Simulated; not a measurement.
BN: response to strain

The parent structure is BN in the zinc blende structure (space group F-43m, No. 216; a = 3.606 Å). Axes: x, y, z lie along the cube axes.

Strains are applied to the cell, with its other strains held at zero (no lateral relaxation), and any free atomic positions relax.

All numbers come from PBEsol (PAW, no SOC).

Notes on the quantities. energy relative to the base: free energy F.

```tsv
variant	band gap	smallest direct gap	gap character	energy relative to the base	electron mass
base	4.30 eV	8.81 eV	–	0 meV/atom	0.89 mₑ along k, 0.29 mₑ across (at X)
uniaxial strain ε_zz = −3.00 %	3.77 eV	8.62 eV	indirect, Γ → M	+13 meV/atom	0.83 mₑ along k, 0.30 mₑ across (at X)
uniaxial strain ε_zz = −2.00 %	?	8.68 eV	indirect, Γ → M	+5.9 meV/atom	0.85 mₑ along k, 0.30 mₑ across (at X)
uniaxial strain ε_zz = −1.50 %	4.04 eV	8.71 eV	indirect, Γ → M	+3.3 meV/atom	0.86 mₑ along k, 0.30 mₑ across (at X)
uniaxial strain ε_zz = −1.00 %	4.12 eV	8.74 eV	indirect, Γ → M	?	0.87 mₑ along k, 0.30 mₑ across (at X)
uniaxial strain ε_zz = −0.50 %	4.21 eV	8.77 eV	indirect, Γ → M	+0.4 meV/atom	0.88 mₑ along k, 0.30 mₑ across (at X)
uniaxial strain ε_zz = +0.50 %	4.25 eV	8.76 eV	indirect, Γ → X	+0.4 meV/atom	0.89 mₑ along k, 0.30 mₑ across (at X)
uniaxial strain ε_zz = +1.00 %	4.20 eV	8.70 eV	indirect, Γ → X	+1.4 meV/atom	0.88 mₑ along k, 0.29 mₑ across (at X)
uniaxial strain ε_zz = +2.50 %	4.05 eV	8.55 eV	indirect, Γ → X	+8.9 meV/atom	0.88 mₑ along k, 0.30 mₑ across (at X)
uniaxial strain ε_zz = +3.00 %	4.00 eV	8.51 eV	indirect, Γ → X	+13 meV/atom	0.88 mₑ along k, 0.30 mₑ across (at X)
```

Question: Fill in the withheld entries from the trend.

Answer: 
- uniaxial strain ε_zz = −2.00 %, band gap: 3.95 eV
- uniaxial strain ε_zz = −1.00 %, energy relative to the base: +1.5 meV/atom

Effective masses come from finite differences of ±0.01 Å⁻¹. Along k means along the line from Γ to the band edge. Stability against distortions was not tested. Labels in the gap character column are those of the standard path for the cell's own space group. The mass column keeps the cubic parent's label X, so under compression M and X name the same point, the cubic X along z.
